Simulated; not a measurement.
# ZrS2, response to strain

Take ZrS₂ in the CdI2 type structure (space group P-3m1, No. 164; a = 3.578 Å, c = 5.540 Å; layered, stacked along the Cartesian z axis) as the base. Axes: x lies along a and z along c of the hexagonal cell.

Strains are applied to the cell and any free atomic positions relax.

Calculations: PBEsol-D3(BJ) (plane waves to 420 eV, PAW, scalar-relativistic without spin-orbit coupling).

Notes on the quantities. pressure: mean of the normal stresses, compression positive; energy relative to the base: free energy F.

```tsv
case	width of the top valence band	pressure	shortest interatomic distance	energy relative to the base
base	2.29 eV	0.0 kbar	2.534 Å	0 meV/atom
uniaxial strain ε_zz = −3.00 %	2.56 eV	12.5 kbar	2.527 Å	?
uniaxial strain ε_zz = −2.00 %	2.46 eV	7.6 kbar	2.530 Å	+2.0 meV/atom
uniaxial strain ε_zz = −1.50 %	?	5.7 kbar	2.530 Å	+1.1 meV/atom
uniaxial strain ε_zz = −1.00 %	2.35 eV	3.6 kbar	2.532 Å	+0.5 meV/atom
uniaxial strain ε_zz = −0.50 %	2.32 eV	1.7 kbar	2.533 Å	+0.1 meV/atom
uniaxial strain ε_zz = +0.50 %	2.26 eV	-1.5 kbar	2.534 Å	+0.1 meV/atom
uniaxial strain ε_zz = +1.00 %	2.23 eV	-2.8 kbar	2.535 Å	+0.4 meV/atom
uniaxial strain ε_zz = +2.00 %	2.20 eV	-5.3 kbar	2.536 Å	?
uniaxial strain ε_zz = +2.50 %	2.18 eV	-6.5 kbar	2.537 Å	+2.5 meV/atom
```

Q: What belongs in the blanks?

A: 
- uniaxial strain ε_zz = −3.00 %, energy relative to the base: +4.7 meV/atom
- uniaxial strain ε_zz = −1.50 %, width of the top valence band: 2.40 eV
- uniaxial strain ε_zz = +2.00 %, energy relative to the base: +1.6 meV/atom

The levels and masses belong to the bands next to the band gap. No phonon test of stability was made.

The program is a code for electronic structure.
